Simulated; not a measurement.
## ZnGeAs2: response to strain

Take ZnGeAs₂ in the chalcopyrite structure (space group I-42d, No. 122; a = 5.655 Å, c = 11.187 Å) as the base. Axes: x, y, z lie along a, b, c of the conventional cell.

Strains are applied to the cell and any free atomic positions relax.

Calculations: PBEsol/PAW, no spin-orbit coupling.

Notes on the quantities. pressure: mean of the normal stresses, compression positive; energy relative to the base: free energy F.

```tsv
case	band gap	pressure	energy relative to the base	shortest interatomic distance
base	0.16 eV	0.01 GPa	0 meV/atom	2.436 Å
uniaxial strain ε_xx = −3.00 %	0.28 eV	2.22 GPa	+6.8 meV/atom	2.408 Å
uniaxial strain ε_xx = −2.25 %	0.27 eV	1.64 GPa	+3.8 meV/atom	2.415 Å
uniaxial strain ε_xx = −1.50 %	0.26 eV	1.07 GPa	+1.7 meV/atom	2.421 Å
uniaxial strain ε_xx = −0.75 %	0.21 eV	0.53 GPa	+0.4 meV/atom	2.428 Å
```

Stability against distortions was not tested. The zero or small gap of ZnGeAs2 can change with the level of theory.
